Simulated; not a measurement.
wurtzite AlAs, (0001) cell, strained to GaAs -3.0% (AlAs held in this type, which need not be the stable form; held in plane at the lattice of GaAs strained by -3 %): strain -2.82 and -2.82 % in plane, +1.34 % along the normal after relaxing.

```yaml
crystal:
  lattice:
    - [3.92809, 0.00000, 0.00000]
    - [-1.96405, 3.40183, 0.00000]
    - [0.00000, 0.00000, 6.73084]
  atoms:
    - { symbol: Al, position: [0.33333, 0.66667, 0.00390] }
    - { symbol: As, position: [0.33333, 0.66667, 0.37210] }
    - { symbol: Al, position: [0.66667, 0.33333, 0.50390] }
    - { symbol: As, position: [0.66667, 0.33333, 0.87210] }
```

Values marked by level come from PBE (plane waves to 420 eV, PAW); HSE06 (plane waves to 420 eV, PAW); HSE06 with spin-orbit coupling (plane waves to 420 eV, PAW). Geometries and values that name no level are of the first. Values not marked SOC have no spin–orbit coupling; PBE gaps are too small against experiment. Its k-point mesh 6×6×3, Fermi–Dirac width 0.01 eV. HSE06 ran on meshes of its own (6×6×3); its edges and gaps are taken over the mesh and over extra points off it, mostly where PBE has its edges.

All levels ran on one geometry.

| level | mesh | gap (eV) | valence edge over the mean potential (eV) | conduction edge (eV) |
|---|---|---|---|---|
| HSE06 | 6×6×3 | 2.14 | 1.10 | 3.24 |
| HSE06+SOC | 6×6×3 | 2.03 | 1.21 | 3.24 |
